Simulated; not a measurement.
**LaN, pressure series**

The reference is LaN in the rock salt structure (space group Fm-3m, No. 225; a model cell).

```
CELL_PARAMETERS angstrom
      0.00000     2.65522     2.65522
      2.65522     0.00000     2.65522
      2.65522     2.65522     0.00000
ATOMIC_POSITIONS crystal
  La 0.50000 0.50000 0.50000
  N  0.00000 0.00000 0.00000
```

Cell and atoms are relaxed at each pressure.

Calculations: PBE (plane waves to 420 eV, PAW, no SOC).

Notes on the quantities. enthalpy: H = E + PV relative to the base's energy.

| case | enthalpy | band gap | shortest interatomic distance |
|---|---|---|---|
| base | – | zero | 5.018 bohr |
| pressure −2 GPa | -0.24 eV/atom | 0.05 eV | 5.046 bohr |
| pressure −1 GPa | -0.12 eV/atom | zero | 5.032 bohr |
| pressure 0.3 GPa | +0.04 eV/atom | zero | 5.014 bohr |
| pressure 0.7 GPa | +0.08 eV/atom | zero | 5.008 bohr |
| pressure 1.5 GPa | +0.17 eV/atom | zero | 4.998 bohr |
| pressure 3 GPa | +0.35 eV/atom | zero | 4.979 bohr |
| pressure 5 GPa | +0.57 eV/atom | zero | 4.954 bohr |
| pressure 7.5 GPa | +0.85 eV/atom | zero | 4.926 bohr |
| pressure 10 GPa | +1.13 eV/atom | zero | 4.899 bohr |

Load acts through the strain it causes; cell and atoms are relaxed under it. Stability against distortions was not tested. Competing high-pressure phases were not computed. The base started in P3_121 and relaxed to Fm-3m at this level. All final runs are without spin polarisation. Gaps under 0.05 eV, about the width of the smearing, are given as zero. A zero or small gap of LaN can be the functional's error rather than a property of the material.

The program is an electronic-structure code.
